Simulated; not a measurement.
## A computed series for Ga2O3: response to strain

Start from Ga$_{2}$O$_{3}$ in the corundum structure (space group R-3c, No. 167; a = 4.985 Å, c = 13.442 Å (hexagonal axes)). Axes: x lies along a and z along c of the hexagonal cell.

Strains are applied to the cell and any free atomic positions relax; under stress the whole cell relaxes.

Method: r2SCAN, no spin-orbit coupling.

Notes on the quantities. energy relative to the base: free energy F.

```json
[
 {"case": "base", "band gap": "3.55 eV", "energy relative to the base": "0 meV/atom", "electron mass": "0.25 mₑ (at Γ)", "smallest direct gap": "3.81 eV", "shortest interatomic distance": "1.925 Å"},
 {"case": "isotropic strain −1.21 %", "band gap": "3.97 eV", "energy relative to the base": "+9.7 meV/atom", "electron mass": "0.26 mₑ (at Γ)", "smallest direct gap": "4.25 eV", "shortest interatomic distance": "1.902 Å"},
 {"case": "isotropic strain −0.42 %", "band gap": "3.70 eV", "energy relative to the base": "+1.1 meV/atom", "electron mass": "0.26 mₑ (at Γ)", "smallest direct gap": "3.96 eV", "shortest interatomic distance": "1.917 Å"},
 {"case": "uniaxial stress, 2 GPa tension along x", "band gap": "3.51 eV", "energy relative to the base": "+0.4 meV/atom", "electron mass": "0.25 mₑ (at Γ)", "smallest direct gap": "3.76 eV", "shortest interatomic distance": "1.924 Å"},
 {"case": "uniaxial stress, 2 GPa compression along z", "band gap": "3.58 eV", "energy relative to the base": "+0.4 meV/atom", "electron mass": "0.25 mₑ (at Γ)", "smallest direct gap": "3.85 eV", "shortest interatomic distance": "1.924 Å"},
 {"case": "tensor shear ε_xy = +0.74 %", "band gap": "3.56 eV", "energy relative to the base": "+0.7 meV/atom", "electron mass": "0.25 mₑ (at Γ)", "smallest direct gap": "3.78 eV", "shortest interatomic distance": "1.917 Å"},
 {"case": "uniaxial stress, 2 GPa tension along z", "band gap": "3.52 eV", "energy relative to the base": "+0.4 meV/atom", "electron mass": "0.25 mₑ (at Γ)", "smallest direct gap": "3.76 eV", "shortest interatomic distance": "1.927 Å"},
 {"case": "tensor shear ε_yz = +2.61 %", "band gap": "3.53 eV", "energy relative to the base": "+7.1 meV/atom", "electron mass": "0.25 mₑ (at Γ)", "smallest direct gap": "3.77 eV", "shortest interatomic distance": "1.905 Å"}
]
```

Effective masses come from finite differences of ±0.01 Å⁻¹. Stability under load was not tested beyond the relaxation.
